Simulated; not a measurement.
An input for (CaO)5/(HfC)1 rock salt (110) superlattice on CaO:

Input:
```yaml
crystal:
  lattice:
    - [3.416194828, 0.0, 0.0]
    - [0.0, 4.831236502, 0.0]
    - [0.0, 0.0, 10.134593731]
  atoms:
    - { symbol: Ca, position: [0.0, 0.0, 0.0] }
    - { symbol: O, position: [0.0, 0.5, 0.0] }
    - { symbol: Ca, position: [0.5, 0.5, 0.1685413] }
    - { symbol: O, position: [0.5, 0.0, 0.1685413] }
    - { symbol: Ca, position: [0.0, 0.0, 0.3370826] }
    - { symbol: O, position: [0.0, 0.5, 0.3370826] }
    - { symbol: Ca, position: [0.5, 0.5, 0.5056238] }
    - { symbol: O, position: [0.5, 0.0, 0.5056238] }
    - { symbol: Ca, position: [0.0, 0.0, 0.6741651] }
    - { symbol: O, position: [0.0, 0.5, 0.6741651] }
    - { symbol: Hf, position: [0.5, 0.5, 0.8370826] }
    - { symbol: C, position: [0.5, 0.0, 0.8370826] }
basis:
  ecutwfc: 420
  ecutrho_ratio: 4
  xc_grid: 2
kpoints:
  mp_grid: { grid: [11, 8, 4] }
hamiltonian:
  xc: pbe
  dispersion: none
  pseudopotentials: { kind: paw }
scf:
  n_extra_bands: 21
  occupations: { method: fermi_dirac, width: 0.05 }
output:
  forces: true
  stress: true
relax:
  f_tol: 0.02
  max_steps: 60
  cell: { fix: [a, b, angles], stress_tol: 0.08 }
```

Calculation: PBE (plane waves to 420 eV, PAW). No spin–orbit coupling. Its k-point mesh 11×8×4, Fermi–Dirac width 0.05 eV.

What does the end of the output print (band table and long remarks left out, numbers rounded to eight decimals)?


```
SCF converged after 7 iterations
Free energy (F): -27909.664987 eV
Harris-Foulkes:  -27909.664987 eV  (|F-HF|=1.24e-10)
Internal energy: -27909.656181 eV  (E = F + TS)
E sigma→0 (E₀):  -27909.660584 eV
Entropy (-TS):   -0.008806 eV (-0.734 meV/atom)
Fermi energy:    11.777710 eV
--- Per-component energies (eV) ---
  E_band       = -601.705302
  E_kinetic    = 2781.814455
  E_local      = -11972.246665  (includes V_loc(G=0)·N_el)
  E_nonlocal   = -660.101876
  E_hartree    = 4995.093661
  E_xc         = -1411.053475
  E_vxc        = -1662.994120  (∫ρ·V_xc dr)
  E_paw        = -12105.502024  (= ΣΔE_a)
  E_vpaw       = 921.623073  (= ΣTr[D̂ρ^β])
  E_aug_tail   = 0.012021  (compensation charges beyond the density's cutoff)
  E_ewald      = -9537.672279
  E_smearing   = -0.008806  (= −TS)
  E_closure    = 0.000000  (closes the sum)
  Σ components = -27909.664987   (vs F -27909.664987, Δ=0.00e0)
--- Forces (eV/Å), atoms counted from 1 ---
  atom   1  Ca    0.00000000    0.00000000    -0.00010679
  atom   2  O      0.00000000    0.00000000    -0.00337323
  atom   3  Ca    0.00000000     0.00000000    -0.00300619
  atom   4  O     0.00000000     0.00000000    -0.00050623
  atom   5  Ca     0.00000000     0.00000000     0.00000000
  atom   6  O      0.00000000     0.00000000     0.00000000
  atom   7  Ca     0.00000000    0.00000000     0.00300619
  atom   8  O      0.00000000    0.00000000     0.00050623
  atom   9  Ca     0.00000000     0.00000000     0.00010679
  atom  10  O     0.00000000     0.00000000     0.00337323
  atom  11  Hf     0.00000000    0.00000000     0.00000000
  atom  12  C      0.00000000    0.00000000     0.00000000
  max |Σ_I F_I| component: 4.34e-19 eV/Å
--- Stress (GPa, compression-positive) ---
       -0.606644      0.000000      0.000000
       0.000000      -5.979299       0.000000
       0.000000       0.000000      -0.018123
  P = ⅓ Tr σ = -2.2014 GPa (-22.014 kbar)
--- Relaxed structure (7 steps of the walk, 7 accepted, 2 SCFs on fresh bases) ---
  F+E_penalty+E_count = -27909.66498712 eV   max|allowed force component| = 3.373e-3 eV/Å   (the final SCF, on the basis selected at the relaxed cell)
  cell:  # Å, volume = 170.2350 Å³
    - [3.41619483, 0.0, 0.0]
    - [0.0, 4.83123650, 0.0]
    - [0.0, 0.0, 10.31449605]
  atoms:
    - { symbol: Ca, position: [0.0, 0.0, 0.00472740] }
    - { symbol: O, position: [0.0, 0.5, -0.01503267] }
    - { symbol: Ca, position: [0.50000000, 0.5, 0.17199664] }
    - { symbol: O, position: [0.50000000, 0.0, 0.17762852] }
    - { symbol: Ca, position: [0.0, 0.0, 0.33708257] }
    - { symbol: O, position: [0.0, 0.5, 0.33708257] }
    - { symbol: Ca, position: [0.50000000, 0.5, 0.50216849] }
    - { symbol: O, position: [0.50000000, 0.0, 0.49653661] }
    - { symbol: Ca, position: [0.0, 0.0, 0.66943773] }
    - { symbol: O, position: [0.0, 0.5, 0.68919780] }
    - { symbol: Hf, position: [0.50000000, 0.5, 0.83708257] }
    - { symbol: C, position: [0.50000000, 0.0, 0.83708257] }
```

Cost: around 11 core-minutes (rough).
